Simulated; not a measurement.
Cells marked so need not be the phases stable at ambient conditions, and some may be hypothetical.

 Where the default PAW files enter, the runs use the earlier of the program's two default sets.

No gap correction and no spin-orbit coupling; mid-gap values are interpolated between computed energies.

A. Ba₂NCl (R-3m, not sure to be the ambient phase, 4 atoms a cell, 28.3 Å³ an atom), along the normal of (101)
B. Ca4As2O (I4/mmm, not sure to be the ambient phase, 7 atoms a cell, 22.7 Å³ an atom), along the normal of (001)
C. Na₂H₄Pd (I4/mmm, not sure to be the ambient phase, 7 atoms a cell, 12.9 Å³ an atom), along the normal of (110)

**Question.** Order them by mid-gap decay constant of the slowest evanescent state (lowest first) at the level r2SCAN run with an electronic-structure code.

**Answer.** B (0.16 1/Å), A (0.26 1/Å), C (0.33 1/Å)
